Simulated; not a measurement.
Mg vacancy + O vacancy in rock-salt MgO (start: the Mg site; O 2.13 Å away; 64-site cell, 2×2×2 shifted sampling). Method: PBE, PAW (plane waves to 420 eV). Total energies of the localised charge states, counted from that of charge 0, and their image corrections (point charge with alignment); the host's valence-band maximum lies at 7.775 eV on the cells' energy zero and its gap is 4.46 eV.

| charge | moment (μB) | E − E(first) (eV) | correction (eV) |
|---|---|---|---|
| 0 | 0.0 | 0.000 | 0.000 |
| −1 | 1.0 | 9.841 | 0.616 |

Derive the transition levels above the valence-band maximum and say which of them are thermodynamic.

A level is the Fermi energy at which two charges have equal formation energy: ε(q/q′) = [E(q′) + corr(q′) − E(q) − corr(q)] / (q − q′) − E_VBM.
ε(0/−1) = [(9.841 + 0.616) − (0.000 + 0.000)] / 1 − 7.775 = 2.68 eV
Thermodynamic levels at least 0.1 eV inside the gap: (0/−1) at 2.68 eV. They hold to tenths of an eV in this cell. Only the charges listed were compared. At charge +1 the carrier sat in host band states, shallow at most. The geometries come from one start. Flagged in the runs: a strain field that reaches the edge of the cell.
